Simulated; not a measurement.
Take InP in the zinc blende structure (space group F-43m, No. 216; a = 5.9595 Å) as the base. Axes: x, y, z lie along the cube axes.

Method: DFT with PBE, PAW potentials and a 420 eV plane-wave cutoff, no spin-orbit coupling.

Strains are applied to the cell and any free atomic positions relax; under biaxial strain the out-of-plane vector relaxes too.

One change was made to it. Results:

```tsv
quantity	base	after
pressure (mean of the normal stresses, compression positive)	0.00 GPa	1.52 GPa
valley order (the lowest conduction-band minima on the path, energy above the VBM, named in the base's zone)	Γ 0.44 eV; L along ⟨111⟩ 1.38 eV; X along ⟨100⟩ 1.85 eV	Γ 0.50 eV; L along [1-11] 1.31 eV; L along [111] 1.60 eV; X along [100] 1.71 eV
valence-band top at Γ (three highest levels, from the VBM)	0.00, 0.00, 0.00 eV	0.00, 0.00, -0.18 eV
```

Q: What was done to the base?
(A) biaxial strain −1.67 %, plane normal [111], relaxed out of plane
(B) biaxial strain −0.83 %, plane normal [111], relaxed out of plane
(C) biaxial strain −2.50 %, plane normal [111], relaxed out of plane

A: A, biaxial strain −1.67 %, plane normal [111], relaxed out of plane. For comparison, the valley order in the other runs: biaxial strain −2.50 %, plane normal [111], relaxed out of plane gives Γ 0.51 eV; L along [1-11] 1.26 eV; X along [100] 1.62 eV; L along [111] 1.72 eV; biaxial strain −0.83 %, plane normal [111], relaxed out of plane gives Γ 0.48 eV; L along [1-11] 1.35 eV; L along [111] 1.49 eV; X along [100] 1.79 eV.

The levels and masses belong to the bands next to the band gap. No phonon test of stability was made.
